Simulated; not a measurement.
Cubic perovskite TlCdF3, treated with BLYP (PAW).

Settings: plane-wave cutoff 520 eV, 8×8×8 k mesh, Fermi–Dirac smearing 0.01 eV, scalar-relativistic PAW data made under PBE.

Energies at three volumes about the minimum:

| V (Å³/atom) | E − E_lowest (meV/atom) |
|---|---|
| 18.333 | 1.34 |
| 18.707 | 0.00 |
| 19.081 | 1.14 |

Fit a parabola by hand: where is the minimum, what lattice constant follows, and what is the bulk modulus?

Slopes: (0.00 − 1.34)/(18.707 − 18.333) = -3.583 and (1.14 − 0.00)/(19.081 − 18.707) = 3.048 meV/Å³. Curvature E″ = 2 × (3.048 − (-3.583))/(19.081 − 18.333) = 17.730 meV/Å⁶. From the middle of the first interval, the slope vanishes at V0 = 18.5200 − (-3.583)/17.730 = 18.722 Å³/atom. B = V0 E″ = 18.722 × 17.730 meV/Å³ × 0.1602 GPa per meV/Å³ = 53.2 GPa. With 5 atoms in the cube, a = (5 × 18.722)^(1/3) = 4.541 Å. The full Birch–Murnaghan fit to all volumes gives V0 = 18.715 Å³/atom and B0 = 52.9 GPa.

Note: the volume lies 10 % above that of the published cell.

The program is a code for electronic structure.
